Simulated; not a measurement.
Step 4 of the relaxation of Mg on the Si site in beta Si3N4, charge −2: positions (Å) and forces (eV/Å). Calculation: PBE, PAW (plane waves to 420 eV). 2×2×2 shifted k-points, no spin polarisation. The relaxation began from host sites, with small random moves.

```
84
Lattice="7.6637 0.0000 0.0000 0.0000 13.2739 0.0000 0.0000 0.0000 8.7798" Properties=species:S:1:pos:R:3:forces:R:3 pbc="T T T"
Mg     0.2637     2.7313     0.7298    0.1915    0.0055   -0.0130
Si     1.3709     5.5117     0.7301    0.2563   -0.0735    0.0047
Si     1.6052     8.1865     2.2003   -0.0244   -0.2278   -0.0041
Si     2.2322    11.7650     0.7305    0.0404    0.1828    0.0015
Si     2.4466     1.1620     2.2297   -0.0097    0.1839    0.0417
Si     3.6012     3.9252     2.1958   -0.0881   -0.0460   -0.0787
Si     4.0413     9.3440     0.7308   -0.0279    0.0049    0.0031
Si     5.2184    12.1252     0.7304   -0.0083    0.1333    0.0093
Si     5.4319     1.5217     2.1668   -0.0223    0.2190    0.2071
Si     6.0457     5.1540     0.7302   -0.0327   -0.1377    0.0155
Si     6.2561     7.8184     2.1954    0.0353   -0.1606   -0.0363
Si     7.4518    10.5899     2.1950    0.0175   -0.0148   -0.0072
N     -0.0395     4.6588     0.7306   -0.1348   -0.0700    0.0003
N     -0.0040     8.8598     2.1982   -0.0027    0.0710   -0.0108
N      1.1260     2.1529     2.3668   -0.0475    0.0030   -0.0222
N      1.3890    11.2873     2.1958   -0.0408   -0.0383   -0.0019
N      1.4708     6.4647     2.2132   -0.0031    0.1242    0.0099
N      2.4371     0.2091     0.7302   -0.0239   -0.1164    0.0101
N      2.4412     8.6457     0.7309    0.0341    0.0469   -0.0017
N      2.7882     4.4518     0.7308   -0.0607    0.0627    0.0024
N      3.8342     2.2085     2.2284    0.0287   -0.0818   -0.0280
N      3.8302    11.0629     0.7308   -0.0133   -0.0480   -0.0032
N      4.8500     8.8506     2.2040   -0.0286    0.0174    0.0084
N      5.1852     4.6810     2.1929    0.0120    0.0631    0.0457
N      5.2397    13.0400     2.2119   -0.0138   -0.1077   -0.0424
N      6.1328     6.9176     0.7307    0.0260    0.1200   -0.0009
N      6.1701     1.9102     0.7313   -0.0054   -0.1112   -0.0085
N      6.6362    11.0863     0.7307    0.0224   -0.0104   -0.0023
Si     0.2223     2.6566     3.6580    0.0816   -0.0532   -0.0283
Si     1.3827     5.4680     3.6538    0.0365   -0.1209   -0.0531
Si     1.5977     8.1677     5.1208   -0.0041   -0.1765   -0.0072
Si     2.2383    11.7289     3.6662    0.0284    0.2021    0.0151
Si     2.4285     1.1543     5.1207   -0.0573    0.1450    0.0017
Si     3.6143     3.9429     5.1211   -0.0611    0.0064   -0.0001
Si     4.0432     9.3292     3.6665   -0.0327    0.0232    0.0075
Si     5.2135    12.1077     3.6645   -0.0131    0.1573   -0.0042
Si     5.4310     1.5389     5.1211    0.0139    0.1866   -0.0051
Si     6.0595     5.0922     3.6457   -0.0230   -0.2304   -0.0664
Si     6.2764     7.7839     5.1212    0.0042   -0.1496   -0.0009
Si     7.4465    10.5716     5.1208    0.0394    0.0157   -0.0011
N     -0.0034     4.4155     3.6682    0.0193    0.1009   -0.0047
N     -0.0060     8.8435     5.1210   -0.0071    0.0680    0.0007
N      0.9996     2.1490     5.1194   -0.0040    0.0088    0.0062
N      1.3800    11.2665     5.1206   -0.0415   -0.0536    0.0027
N      1.4104     6.4365     5.1202   -0.0021    0.1319    0.0066
N      2.4787     0.1584     3.6829    0.0247   -0.1368   -0.0125
N      2.4405     8.6437     3.6670    0.0300    0.0375    0.0099
N      2.8127     4.4743     3.6670   -0.0325    0.0082   -0.0025
N      3.8176     2.2142     5.1213   -0.0061   -0.0692   -0.0036
N      3.8353    11.0417     3.6756    0.0009   -0.0816   -0.0137
N      4.8587     8.8069     5.1207   -0.0242    0.0188    0.0019
N      5.2110     4.6650     5.1207    0.0538    0.0361    0.0048
N      5.2665    13.0614     5.1207   -0.0074   -0.1487    0.0039
N      6.2453     6.8449     3.6509   -0.0047    0.1309    0.0011
N      6.2579     1.9845     3.6572   -0.0183   -0.0290    0.0184
N      6.6324    11.0736     3.6612    0.0194   -0.0148   -0.0048
Si     0.2225     2.6567     6.5810    0.1115   -0.0242    0.0545
Si     1.3841     5.4680     6.5867    0.0142   -0.1187    0.0618
Si     1.6053     8.1869     8.0410   -0.0260   -0.2389    0.0081
Si     2.2384    11.7295     6.5749    0.0262    0.1919   -0.0121
Si     2.4490     1.1622     8.0118   -0.0726    0.1939   -0.0567
Si     3.6021     3.9237     8.0466   -0.1259   -0.0136    0.0636
Si     4.0428     9.3295     6.5749   -0.0235    0.0214   -0.0095
Si     5.2136    12.1085     6.5774   -0.0087    0.1495   -0.0083
Si     5.4312     1.5233     8.0752    0.0371    0.1913   -0.2045
Si     6.0592     5.0915     6.5962   -0.0068   -0.2095    0.0423
Si     6.2557     7.8187     8.0462    0.0328   -0.1630    0.0379
Si     7.4518    10.5897     8.0461    0.0178   -0.0078    0.0105
N     -0.0031     4.4173     6.5734    0.0182    0.0624   -0.0062
N     -0.0043     8.8596     8.0429    0.0005    0.0743    0.0122
N      1.1290     2.1554     7.8718   -0.0454   -0.0142    0.0364
N      1.3890    11.2872     8.0452   -0.0391   -0.0395   -0.0027
N      1.4715     6.4647     8.0274   -0.0018    0.1350   -0.0105
N      2.4799     0.1588     6.5589    0.0218   -0.1401   -0.0006
N      2.4405     8.6437     6.5744    0.0318    0.0399   -0.0104
N      2.8114     4.4717     6.5755   -0.0014    0.0196   -0.0072
N      3.8355     2.2086     8.0125    0.0204   -0.0842    0.0347
N      3.8355    11.0421     6.5652   -0.0024   -0.0802    0.0203
N      4.8496     8.8509     8.0375   -0.0271    0.0193   -0.0107
N      5.1856     4.6791     8.0480    0.0083    0.0706   -0.0313
N      5.2413    13.0409     8.0296   -0.0268   -0.1067    0.0415
N      6.2431     6.8450     6.5913    0.0033    0.1225   -0.0086
N      6.2589     1.9852     6.5846   -0.0420   -0.0396   -0.0201
N      6.6326    11.0742     6.5802    0.0168   -0.0178    0.0052
```

The cell's energy here lies 0.017 eV above the relaxed end, reached after 7 steps.
